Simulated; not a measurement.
Surface energy of the (21-31) surface of hcp Sc in its 1x1 cell, outermost plane spacing 0.18 Å in the ideal cut, worked from total energies, which count from the potentials' own zero.

Method: PBEsol, at the PBE geometry (plane waves to 420 eV, PAW).

Model: 20-atom slab, 9.7 Å thick at the start (thin: gaps and levels are the slab's own), 7x5x1 mesh, Fermi-Dirac 0.1 eV, dipole correction, single point; on the structure that PBE left under its start's symmetry; no spin, no spin-orbit, no U.

| quantity | value |
|---|---|
| slab, Sc20 | -42218.9528 eV |
| bulk cell, Sc2, on the slab's in-plane mesh | -4222.7263 eV |
| area of one face | 46.362 Å² |

Task: What surface energy follows, as the mean over the slab's two faces?

Result: the slab holds N = 10 bulk cells, so E(slab) − N·E(bulk) = 8.310 eV. Divided by 2A = 92.72 Å² this is 89.6 meV/Å², and with 1 eV/Å² = 16.02 J/m², γ = 1.44 J/m².
